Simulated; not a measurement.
# By hand: formation energy of ZrSiO (P4/nmm) from the elements

Subject: the formation energy of ZrSiO (P4/nmm) from the elements. Reaction: Zr (hcp) + Si (diamond) + 1/2 O2 (gas) → ZrSiO (P4/nmm). A negative value means that the right-hand side lies lower. The value is per atom of the solid.

ZrSiO (P4/nmm), 6 atoms in the cell; this is a cell from a database of computed structures that this text hasn't matched to a measured one; metallic (partly filled levels) with PBE. Conventional cell: a = 3.3129 Å, b = 3.3129 Å, c = 7.3219 Å, α = 90.00°, β = 90.00°, γ = 90.00°.

Method: PAW, neutral cells at 0 K with nuclei at rest, on structures from PBE. The program runs with its default PAW set. A dispersion term (D3(BJ), or D4 for r2SCAN) was computed beside these levels and is taken off wherever the name lacks it.

Total energies of the cells in eV, at zero smearing width. They compare only within one column; the weights balance every element.

```json
[
 {"cell": "ZrSiO (P4/nmm)", "atoms": "6", "weight": "+1", "PBE": "-10779.90766"},
 {"cell": "Zr (hcp)", "atoms": "2", "weight": "−1", "PBE": "-8367.67060"},
 {"cell": "Si (diamond)", "atoms": "2", "weight": "−1", "PBE": "-1271.61962"},
 {"cell": "O2 (gas)", "atoms": "2", "weight": "−1", "PBE": "-1129.93688"}
]
```

PBE: (-10779.90766) − (-8367.67060) − (-1271.61962) − (-1129.93688) = -10.681 eV; dividing by 6 atoms gives -1.78 eV/atom.

What follows from the PBE value: A formula unit of ZrSiO has 3 atoms, so it forms with -1.7801 × 3 = -5.340 eV, or -515.2 kJ/mol at 96.485 kJ/mol per eV.
